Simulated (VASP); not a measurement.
MgO: transverse stress against strain

MgO (rock salt, Fm-3m, 9.227 Å³/atom and stress up to 0.22 GPa in the relaxed cell, cube axes along x, y and z) under an equal strain ε along x and y, with z held. r2SCAN in VASP (plane waves, PAW), 600 eV, 12×12×12 Γ-centred mesh, Gaussian smearing 0.05 eV; ions are relaxed, or left where forces stay under 0.02 eV/Å, within the symmetry of each cell. Stress is positive for a compressed cell.

Here s stands for strain and y for stress zz.

```
strain (%)  stress zz (GPa)
----------  ---------------
-3.00                     ?
-1.50                  2.75
-1.00                  1.74
-0.50                  0.75
0.00                  -0.22
0.50                  -1.17
1.00                  -2.10
1.50                  -3.01
```

Taking a straight line for y over the 7 complete rows: Means: s 0, y -0.180. About the means, the sum of products is -13.440 and the sum of squares of s is 7.0000; the slope is their ratio. Least squares gives y = -0.180 - 1.9200·s. Residuals (row less fit): 0.050, 0.000, -0.030, -0.040, -0.030, 0.000, 0.050; standard error 0.041 (degrees of freedom: 5). The slope gives the elastic constant 2C12 = 192 ± 2 GPa (± standard error of the fit, which holds the terms cut off).

Problem. Estimate the missing y (s = -3.00); what did the run itself give?

Solution. y = -0.180 - 1.9200 × (-3.0) = 5.580 GPa. The calculation gives 5.91 GPa, 0.330 GPa above the prediction (3.7 % of the range of y in the table). The row lies outside the fitted rows, so this is an extrapolation. From the scatter of the fitted rows alone, a prediction at this place has a standard error of 0.064 GPa, so the miss is 5.2 times that.

A polynomial of degree 2 through the 12 other runs of the series gives 5.91 there, so most of the miss is curvature that the fit leaves out. Rows are the converged runs of the series near zero and its far end, less any whose ions stayed unrelaxed beside relaxed ones; series whose fitted rows scatter by over a few per cent of the range, as at a crossing or softening among them, aren't shown in this form. Most that stay on the fit to the last digits aren't either.
